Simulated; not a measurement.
Take AlP in the zinc blende structure (space group F-43m, No. 216; a = 5.479 Å) as the base.

The change: every P is replaced by As, then cell and atoms are relaxed.

Levels (PAW): r2SCAN (500 eV, no spin-orbit coupling); HSE06+SOC (420 eV, with spin-orbit coupling).

The geometry is relaxed with r2SCAN.

| Quantity | Result |
|---|---|
| r2SCAN band gap | 1.82 eV |
| r2SCAN valence-band top at Γ | 0.00, 0.00, 0.00 eV |

Predict the band gap and valence-band top at Γ from HSE06+SOC.

The band gap increases by 0.17 eV to 1.99 eV; the valence-band top at Γ (three highest Kramers pairs, from the VBM) becomes 0.00, 0.00, -0.32 eV (r2SCAN: 0.00, 0.00, 0.00 eV). The threefold valence maximum splits by Δso ≈ 0.32 eV.

Single points use the geometry relaxed with r2SCAN. HSE06 was sampled on its mesh, a few special points and the semilocal edge points, so its gap is an upper bound. Differences between runs with and without spin-orbit coupling are approximate. No phonon test of stability was made.
